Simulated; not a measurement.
Take PbSe in the rock salt structure (space group Fm-3m, No. 225; a = 6.218 Å) as the base. Axes: x, y, z lie along the cube axes.

Method: DFT with PBE, PAW potentials and a 420 eV plane-wave cutoff, without spin-orbit coupling, earlier PAW set.

A first run, uniaxial strain ε_xx = −1.19 %, gives secant values C11 ≈ 120 GPa and C12 ≈ 12 GPa from its stress. A second run applies biaxial strain +1.26 %, plane normal [001], relaxed out of plane.

Question: What does linear elasticity predict for −ε⊥/ε∥ in the second run, and what does the run give?

Answer: Linear elasticity: 2 C12/C11 = 0.20. The run gives 0.22; any difference comes from nonlinear terms at these strains and numerical noise.

No phonon test of stability was made.
